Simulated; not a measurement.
**A computed series for PbO: response to strain**

Consider PbO (space group P4/nmm, No. 129).

```yaml
crystal:
  lattice:
    - [3.96959, 0.00000, 0.00000]
    - [0.00000, 3.96959, 0.00000]
    - [0.00000, 0.00000, 4.70543]
  atoms:
    - { symbol: Pb, position: [0.50000, 0.00000, 0.74936] }
    - { symbol: Pb, position: [0.00000, 0.50000, 0.25064] }
    - { symbol: O, position: [0.50000, 0.50000, 0.00000] }
    - { symbol: O, position: [0.00000, 0.00000, 0.00000] }
```

Cartesian axes are those of the cell as printed.

Strains are applied to the cell and any free atomic positions relax.

Level of theory: PBEsol-D3(BJ) (plane waves to 420 eV, PAW, spin-orbit coupling left out).

Notes on the quantities. pressure: mean of the normal stresses, compression positive.

```csv
variant,band gap,pressure,volume per atom,smallest direct gap
base,0.90 eV,0.00 GPa,18.54 Å³,1.97 eV
uniaxial strain ε_zz = +0.60 %,0.92 eV,-0.16 GPa,18.65 Å³,1.99 eV
uniaxial strain ε_zz = +1.20 %,(withheld),(withheld),18.76 Å³,(withheld)
uniaxial strain ε_zz = +1.80 %,0.95 eV,-0.45 GPa,18.87 Å³,2.02 eV
```

Question: Complete the table.

Answer: 
- uniaxial strain ε_zz = +1.20 %, band gap: 0.93 eV
- uniaxial strain ε_zz = +1.20 %, pressure: -0.30 GPa
- uniaxial strain ε_zz = +1.20 %, smallest direct gap: 2.00 eV

With Pb present, leaving out spin-orbit coupling can change the band edges. No phonon test of stability was made.

The program is a first-principles code.
